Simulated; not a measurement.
# A computed series for Na: response to strain

Take Na in the bcc (W type) structure (space group Im-3m, No. 229; a = 4.173 Å; relaxed with 0.1 eV smearing) as the base. Axes: x, y, z lie along the cube axes.

Strains are applied to the cell and any free atomic positions relax; under biaxial strain the out-of-plane vector relaxes too.

The values are results of PBEsol, no SOC, not measurements.

Notes on the quantities. in-plane stress: mean in-plane stress (compression positive); energy relative to the base: free energy F.

```tsv
change	in-plane stress	energy relative to the base	out-of-plane strain
base	–	0 meV/atom	–
biaxial strain −3.00 %, plane normal [001], relaxed out of plane	0.0 GPa	+0.5 meV/atom	+5.90 %
biaxial strain −2.50 %, plane normal [001], relaxed out of plane	0.0 GPa	+0.4 meV/atom	+4.80 %
biaxial strain −1.50 %, plane normal [001], relaxed out of plane	0.0 GPa	+0.2 meV/atom	(withheld)
biaxial strain −1.00 %, plane normal [001], relaxed out of plane	0.0 GPa	+0.1 meV/atom	(withheld)
biaxial strain −0.50 %, plane normal [001], relaxed out of plane	0.0 GPa	0.0 meV/atom	+0.83 %
biaxial strain +0.50 %, plane normal [001], relaxed out of plane	0.0 GPa	0.0 meV/atom	-0.81 %
biaxial strain +1.00 %, plane normal [001], relaxed out of plane	0.0 GPa	+0.1 meV/atom	-1.59 %
biaxial strain +1.50 %, plane normal [001], relaxed out of plane	-0.1 GPa	+0.2 meV/atom	-2.29 %
biaxial strain +3.00 %, plane normal [001], relaxed out of plane	(withheld)	(withheld)	-4.22 %
```

### Question
Complete the table.

### Answer

- biaxial strain −1.50 %, plane normal [001], relaxed out of plane, out-of-plane strain: +2.70 %
- biaxial strain −1.00 %, plane normal [001], relaxed out of plane, out-of-plane strain: +1.74 %
- biaxial strain +3.00 %, plane normal [001], relaxed out of plane, in-plane stress: -0.2 GPa
- biaxial strain +3.00 %, plane normal [001], relaxed out of plane, energy relative to the base: +1.1 meV/atom

No phonon test of stability was made.
